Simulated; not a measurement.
# Ge on the In site (Ge_In) (bixbyite In2O3 host)

Calculation: PBE, PAW (plane waves to 420 eV). The supercell holds 80 host sites (1×1×1 repeats of a cell of 80 atoms), with a 2×2×2 Γ-centred k-point sampling for the final energies. Site at the start: the indium site of twofold symmetry. Finite-size correction: monopole term and site-potential alignment. Dielectric constants: PBE linear response of the host. Host gap at this level: 0.94 eV. These values are not converged in cell size to better than tenths of an eV. PBE underestimates the host's gap, which shifts levels and can delocalise carriers. Spin–orbit coupling is left out. Each state is the lowest found from its start.

Charges with a result: +1, 0, −1. Others weren't obtained, and one of them could lie lower, also by skipping a charge.

```json
[
 {"charge": "+1", "moment (μB)": "not spin-polarised", "point group": "C2", "largest move off a lattice site (Å)": "0.26", "image correction with alignment (eV)": "0.06"},
 {"charge": "0*", "moment (μB)": "quenched", "point group": "C2", "largest move off a lattice site (Å)": "0.26", "image correction with alignment (eV)": "–"},
 {"charge": "−1†", "moment (μB)": "not spin-polarised", "point group": "–", "largest move off a lattice site (Å)": "0.25", "image correction with alignment (eV)": "0.14"}
]
```

* At this level the carrier isn't localised at the defect: at charge 0 electrons occupy the conduction band. Such a state is shallow or no state of the defect, and this cell gives it no level.

† Not settled in this cell, so no level is given: charge −1: carriers not clearly localised, level within 0.1 eV of a band edge or past it.

Point groups are those of the whole cell at tolerances of 0.03 and 0.1 Å ("near" where only the looser one holds); none is given for unsettled states.

Starting moments that weren't kept: charge 0 began with 1 μB and ended with 0.0.

Flagged in the runs: a doubtful potential alignment, a host whose relaxation on this sampling wasn't shown to rest, a strain field that reaches the edge of the cell, host ions not shown at rest.

All states together cost roughly 100 core-minutes.
